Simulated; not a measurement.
# Ta, response to strain

The reference is Ta in the bcc (W type) structure (space group Im-3m, No. 229; a = 3.3205 Å; relaxed with 0.1 eV smearing). Axes: x, y, z lie along the cube axes.

Strains are applied to the cell and any free atomic positions relax.

Method: DFT with PBE, PAW potentials and a 420 eV plane-wave cutoff, no SOC.

Candidates:
(a) uniaxial strain ε_zz = +2.50 %
(b) uniaxial strain ε_zz = −3.00 %
(c) uniaxial strain ε_zz = +1.00 %
(d) uniaxial strain ε_zz = +0.50 %
(e) uniaxial strain ε_zz = +2.00 %

Notes on the quantities. energy relative to the base: free energy F.

Question: Order them by energy relative to the base, highest first.

Answer: (b) uniaxial strain ε_zz = −3.00 % (+14 meV/atom), (a) uniaxial strain ε_zz = +2.50 % (+8.9 meV/atom), (e) uniaxial strain ε_zz = +2.00 % (+5.8 meV/atom), (c) uniaxial strain ε_zz = +1.00 % (+1.5 meV/atom), (d) uniaxial strain ε_zz = +0.50 % (+0.4 meV/atom)

Stability against distortions was not tested. The final runs are not spin-polarised.
